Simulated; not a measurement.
For antifluorite Rb2S, r²SCAN (plane waves, PAW) gives:

| Item | Value |
|---|---|
| equilibrium lattice constant a | 7.770 Å |
| bulk modulus B0 | 17.5 GPa |
| cohesive energy | 2.70 eV/atom |
| band gap at the measured cell | 2.46 eV |

### Question
What does B3LYP (VWN-RPA form) (PAW) give for the same quantities?

### Answer

- lattice constant a: 7.896 Å (increases by 1.6 %)
- bulk modulus: 15.6 GPa (falls by 11 %)
- cohesive energy: 2.41 eV/atom (falls by 0.29 eV/atom)
- band gap at the measured cell: 3.35 eV (increases by 0.89 eV)

Changes are worked out from the printed values.

Unless a cell is named, each level is at its own relaxed cell (r²SCAN 39.09, B3LYP (VWN-RPA form) 41.02 Å³/atom).

Levels without +SOC have no spin–orbit coupling; where heavier elements are present it shifts gaps, mostly down, and can invert bands. Density-functional gaps are differences of (generalised) Kohn–Sham levels.

The program's density-functional and Hartree–Fock values are scalar-relativistic unless marked +SOC, with PAW data made under PBE.
